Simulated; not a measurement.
Base system: ZrB$_{2}$ (space group P6/mmm, No. 191; a = 3.171 Å, c = 3.542 Å; relaxed with 0.1 eV smearing). Axes: x lies along a and z along c of the hexagonal cell.

Calculations: PBE (plane waves to 420 eV, PAW, no SOC).

Perturbation: a pure shear with ε_xz = ε_zx = 0.0200; the atoms relax in the strained cell.

Estimate the effect on the energy relative to the base.

The energy rises by 13 meV/atom.

Estimate the effect on the stress.

The stress (xx, yy, zz, yz, xz, xy; compression positive) is (0.6, 0.1, 0.7, 0.0, -10.0, 0.0) GPa.

Whether these cells are dynamically stable was not tested. The final runs are not spin-polarised.

The program is a code for electronic structure.
